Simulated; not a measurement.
Start of a relaxation of CaF2-ML on MoTe2 (MoTe2 trigonal-prismatic (1H); CaF2-ML a predicted or substrate-bound sheet, here free; layers strained to one cell):

```yaml
crystal:
  lattice:
    - [3.50361, 0.00000, 0.00000]
    - [-1.75181, 3.03422, 0.00000]
    - [0.00000, 0.00000, 26.62000]
  atoms:
    - { symbol: Te, position: [0.66667, 0.33333, 0.33809] }
    - { symbol: Mo, position: [0.33333, 0.66667, 0.40609] }
    - { symbol: Te, position: [0.66667, 0.33333, 0.47408] }
    - { symbol: F, position: [0.00000, 0.00000, 0.59053] }
    - { symbol: Ca, position: [0.66667, 0.33333, 0.62622] }
    - { symbol: F, position: [0.33333, 0.66667, 0.66191] }
```

Calculation: PBE+D3(BJ) (plane waves to 420 eV, PAW). No spin–orbit coupling; the runs are not spin-polarised. Its k-point mesh 9×9×1, Fermi–Dirac width 0.01 eV. A dipole correction is on.

Held fixed: the whole cell; free forces relaxed under 0.012 eV/Å.

Task: What does it relax into, and how much energy is released?

Result: The energy falls by 0.022 eV, and the end has space group P3m1, which the start had and the run cannot lower; the largest move of an atom within the cell is 0.104 Å (F4).

```yaml
crystal:
  lattice:
    - [3.50361, 0.00000, 0.00000]
    - [-1.75181, 3.03422, 0.00000]
    - [0.00000, 0.00000, 26.62000]
  atoms:
    - { symbol: Te, position: [0.66667, 0.33333, 0.34002] }
    - { symbol: Mo, position: [0.33333, 0.66667, 0.40831] }
    - { symbol: Te, position: [0.66667, 0.33333, 0.47632] }
    - { symbol: F, position: [0.00000, 0.00000, 0.58663] }
    - { symbol: Ca, position: [0.66667, 0.33333, 0.62393] }
    - { symbol: F, position: [0.33333, 0.66667, 0.66172] }
```
